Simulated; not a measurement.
Starting structure for Li on the 1x1 (10-10) surface of wurtzite AlN (cut with top plane Al + N), one in a 2x1 cell, started at the site 'top Al #2'.

Host crystal: wurtzite AlN, with a band gap (PBE, scalar-relativistic without spin-orbit coupling).

```xyz
33
Lattice="6.2605 0.0000 0.0000 0.0000 5.0182 0.0000 0.0000 0.0000 28.5000" Properties=species:S:1:pos:R:3 pbc="T T T"
Al     1.5651     5.1306     9.9986
Al     4.6954     5.1306     9.9986
N      1.5651     1.8725     9.7801
N      4.6954     1.8725     9.7801
Al     0.0000     2.4583    10.5517
Al     3.1303     2.4583    10.5517
N      0.0000     4.3731    10.6282
N      3.1303     4.3731    10.6282
Al     0.0000     5.0106    12.4874
Al     3.1303     5.0106    12.4874
N      0.0000     1.8946    12.4474
N      3.1303     1.8946    12.4474
Al     1.5651     2.4809    13.3250
Al     4.6954     2.4809    13.3250
N      1.5651     4.3993    13.3470
N      4.6954     4.3993    13.3470
Al     1.5651     4.9900    15.1750
Al     4.6954     4.9900    15.1750
N      1.5651     1.8903    15.1530
N      4.6954     1.8903    15.1530
Al     0.0000     2.5016    16.0126
Al     3.1303     2.5016    16.0126
N      0.0000     4.4037    16.0526
N      3.1303     4.4037    16.0526
Al     0.0000     4.9673    17.9483
Al     3.1303     4.9673    17.9483
N      0.0000     1.8640    17.8718
N      3.1303     1.8640    17.8718
Al     1.5651     2.6215    18.5014
Al     4.6954     2.6215    18.5014
N      1.5651     4.3816    18.7199
N      4.6954     4.3816    18.7199
Li     0.0000     4.9673    20.4999
```

The numbers are results of PBE (plane waves to 420 eV, PAW), not measurements.

Model: 33-atom slab, 8.9 Å thick at the start under the adsorbate (thin: gaps and levels are the slab's own), 3x4x1 mesh, Fermi-Dirac 0.01 eV, dipole correction, 16 atoms held, the rest relaxed; start symmetry kept, larger cells not searched; spin-polarised, no spin-orbit, no U, no dispersion correction. Held atoms (counted from 1): 1, 2, 3, 4, 5, 6, 7, 8, 9, 10, 11, 12, 13, 14, 15, 16.

Question: Which atoms move most when this structure relaxes, how far, and what energy is gained?

Answer: the energy falls by 0.60 eV. The run ends with a moment of 1.0 μB a cell. At the end it is bonded to Al + 2 N. In PBE it is, or lies within 0.03 eV of, the lowest of the starts that converged. Moves over a fifth of the largest (Å, atoms counted from 1):

```tsv
atom	Δx	Δy	Δz
Li33	0.00	-0.48	-0.28
Al29	-0.05	-0.06	0.15
Al30	0.05	-0.06	0.15
Al25	0.00	0.01	-0.14
```

Path of the relaxation:

```
step  E − E_final (eV)
----  ----------------
1                0.601
2                0.208
3                0.020
4                0.003
5                0.000
6                0.000
```
